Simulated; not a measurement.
Junctions of ZnS and CdS (0001), wurtzite type (ZnS held in this type, which need not be the stable form), 6/6 superlattices on the lattice of CdS with an added in-plane strain; offsets are CdS less ZnS, HSE06 edges on the PBE line-up. Strains without a usable line-up are left out.

Methods: PBE (plane waves to 420 eV, PAW); HSE06 (plane waves to 420 eV, PAW). Geometries and values that name no level are of the first. No spin–orbit coupling; PBE gaps are too small against experiment. HSE06 ran on meshes of its own (6×6×4, 6×6×3); its edges and gaps are taken over the mesh and over extra points off it, mostly where PBE has its edges.

| lattice | added strain (%) | valence offset (eV) |
|---|---|---|
| CdS | -2 | 0.13 |
| CdS | -1 | 0.11 |
| CdS | 0 | 0.09 |
| CdS | 2 | 0.12 |
| CdS | 3 | 0.16 |

Q: Does y = a + b x describe these rows, with x the second column and y the third?

A: The values span 0.07 only, too little against their rounding to fit.
